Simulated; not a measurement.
AlB2-type AlB2, relaxed (plane waves) with several semilocal functionals. Each gives its own volume and its own bulk modulus:

| level | V0 (Å³/atom) | bulk modulus (GPa) | ln V0 | ln B0 |
|---|---|---|---|---|
| LDA | 8.250 | 192.2 | 2.1102 | 5.2585 |
| r²SCAN | 8.454 | 187.2 | 2.1346 | 5.2322 |
| PBEsol | 8.469 | 184.5 | 2.1364 | 5.2176 |
| PBE | 8.591 | 177.9 | 2.1507 | 5.1812 |
| RPBE | 8.753 | 171.8 | 2.1694 | 5.1463 |

### Question
Fit a straight line to ln B0 against ln V0. What does it predict for revPBE, whose volume is 8.718 Å³/atom?

### Answer
With x = ln V0 and y = ln B0: means 2.14026 and 5.20716; Σ(Δx Δy) = -0.003770, Σ(Δx²) = 0.001909, so the slope is -1.97. At x = 2.1654 the line gives y = 5.20716 + (-1.97) × (2.1654 − 2.14026) = 5.1576, or 173.7 GPa. The run with revPBE gives 173.0 GPa, -0.4 % from the line. The rows used scatter about it by up to 1.4 %, while the largest value lies 12 % above the smallest. For comparison, PBE's own equation of state has B′ = 4.0, the slope −d ln B/d ln V at a fixed functional; the two needn't agree, since functionals also differ at one volume.

Measured: 170 ± 1 GPa (measured, 300 K, not corrected to a static lattice, Al-deficient sample, Al0.89B2; as tabulated in Loa et al. (2002), arXiv:cond-mat/0206051).

The program's density-functional and Hartree–Fock values are scalar-relativistic unless marked +SOC, with PAW data made under PBE.

The program is a code for electronic structure.
